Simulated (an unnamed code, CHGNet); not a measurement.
For SrHfO3 (I4/mcm, No. 140; start mp-3721; another space group than a measured phase of this formula), the machine-learned potential CHGNet 0.3.0 (trained on PBE and PBE+U data) gives:

equilibrium lattice constant a: 5.778 Å
c axis length: 8.326 Å

Task: What does PBE-D3(BJ) in the unnamed code (PAW) give for the same quantities?

Result: 
- lattice constant a: 5.748 Å (shrinks by 0.5 %)
- lattice parameter c: 8.317 Å (decreases by 0.1 %)

Changes are worked out from the printed values.

Unless a cell is named, each level is at its own relaxed cell (CHGNet 0.3.0 13.90, PBE-D3(BJ) 13.74 Å³/atom).

Levels without +SOC leave out spin–orbit coupling, which shifts energies and cells of such heavy elements.

Caveats: the relaxation could not lower the start's symmetry, so the cell can be a saddle point above a distorted one (CHGNet 0.3.0, PBE-D3(BJ)). The unnamed code's density-functional and Hartree–Fock values are scalar-relativistic unless marked +SOC, with PAW data made under PBE.

A start named mp-… is a Materials Project structure, which can be a computed phase never made.

The unnamed code is an electronic-structure program.
